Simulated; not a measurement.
Inside the gap of an insulator the Bloch states are evanescent, with a wavenumber k + iκ along the transport direction.

```yaml
crystal:
  lattice:
    - [6.97904, 0.00000, 0.00000]
    - [0.00000, 7.89366, 0.00000]
    - [0.00000, 3.94683, 2.27870]
  atoms:
    - { symbol: Pb, position: [0.00000, 0.00000, 0.00000] }
    - { symbol: I, position: [0.27083, 0.33333, 0.00000] }
    - { symbol: I, position: [0.72917, 0.66667, 0.00000] }
```

The cell was relaxed by PBE-D3(BJ); by r2SCAN it stands under a pressure of 0.7 GPa.

Transport runs along the normal of the first two printed cell vectors, the (110) plane of the conventional cell.

The gap is the functional's own, uncorrected, and κ follows it; spin-orbit coupling is left out. Mid-gap means the computed energy nearest the middle.

Question: Give the band gap and the smallest decay constant κ at mid-gap that r2SCAN yields.

Answer: Gap 2.58 eV on a 6×14×14 mesh; κ = 0.211 1/Å, at (0.500, 0.000) of the in-plane reciprocal vectors. At the zone centre the slowest state has κ = 0.24 1/Å.
